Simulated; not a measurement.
Surface: C(100) 2x1 dimer surface, 2 rows of 3 dimers, 6 layers, bottom layer H-capped and fixed, every top atom capped by H; cell 10.1 x 7.5 Å; about 4 Å thick over the host's atoms, 24 atoms held. Level of theory: PBE-D3(BJ) (plane waves to 420 eV, PAW). Sampling: 1x2x1 k points. The slab states are spin-polarised. Results hold for this slab, coverage and mesh. No zero-point or entropy terms are included. Each state was relaxed from one prepared geometry.

End state of this step: two adsorbed atoms pair up and leave as H2 (diagonal, to the next dimer). Atoms near the product:

```csv
atom,x (Å),y (Å),z (Å)
C(48),6.102,0.627,6.364
C(49),7.719,0.628,6.288
H(62),7.183,1.622,9.412
H(63),5.695,0.628,7.382
C(64),6.114,3.145,6.288
C(65),7.731,3.146,6.364
H(78),8.138,3.145,7.382
H(79),6.650,2.151,9.412
```

Question: What energy does it take to move H2 into the gas, one a cell, with the surface relaxed behind it, and what are its closest contacts before it leaves?

Answer: 0.06 eV. Its closest contacts to the rest of the cell: H(62)...H(63) 2.71 Å, H(79)...H(78) 2.71 Å, H(62)...H(78) 2.71 Å.
